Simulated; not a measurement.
```xyz
12
Lattice="3.7550 0.0000 0.0000 -1.8775 3.2520 0.0000 0.0000 0.0000 39.9400" Properties=species:S:1:pos:R:3 pbc="T T T"
Se     1.8775     1.0840     9.1742
Zr     0.0000     0.0000    10.7671
Se     0.0000     2.1680    12.3576
Se     0.0000     0.0000    15.3120
Zr     1.8775     1.0840    16.9000
Se     0.0000     2.1680    18.4906
Se     1.8775     1.0840    21.4501
Zr     0.0000     0.0000    23.0381
Se     0.0000     2.1680    24.6288
Se     0.0000     0.0000    27.5829
Zr     1.8775     1.0840    29.1722
Se     0.0000     2.1680    30.7665
```

Method: PBE+D3(BJ) (plane waves to 420 eV, PAW). No spin–orbit coupling; PBE gaps are too small against experiment. Its k-point mesh 9×9×1, Fermi–Dirac width 0.01 eV. A dipole correction is on.

### Question
Name the layers and their stacking, and give its gap.

### Answer
4 layers of ZrSe2, started at antiparallel, shifted by (2/3,1/3) (ZrSe2 octahedral (1T); facing atoms over hollows or bridges).
- step of the vacuum level across the stack (top less bottom): +0.28 eV
- PBE gap over the mesh and listed points off it: 0.11 eV, indirect (lowest direct gap 0.84 eV)
- valence and conduction edges under the vacuum level of the lower face: 5.27 and 5.16 eV
